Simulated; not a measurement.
The starting structures come from a database of crystals and need not be the phases stable at ambient conditions.

Consider the following.

```
MgS
1.0
    3.68318     0.00000     0.00000
    0.00000     3.68318     0.00000
    1.84159    -1.84159     2.60440
Mg S
1 1
Direct
  0.00000   0.00000   0.00000
  0.50000   0.50000   0.00000
```

Space group of this cell: Fm-3m, rock salt. The cell is taken as given.

The numbers are results of r2SCAN (plane waves, PAW), not measurements.

The current runs along the normal of the first two printed vectors; no spin-orbit coupling. Scaled by the factor s: all lengths (ions clamped). Meshes 12×12×12 and 8×8 across the current in all rows.

| s | mean pressure (GPa) | band gap (eV) |
|---|---|---|
| 0.98 | 5.1 | 3.58 |
| 1.00 | -0.3 | 3.46 |
| 1.02 | -4.4 | ? |

### Question
Take the slope of the band gap against ln s from the two given rows, extrapolate to s = 1.02, and say what the run there gives.

### Answer
Slope = (3.58 − 3.46) / ln 0.98 = -5.94 eV. The line gives 3.46 + (-5.94) × ln 1.02 = 3.34 eV. The run gives 3.33 eV, which agrees with the line within the rounding of the gaps.
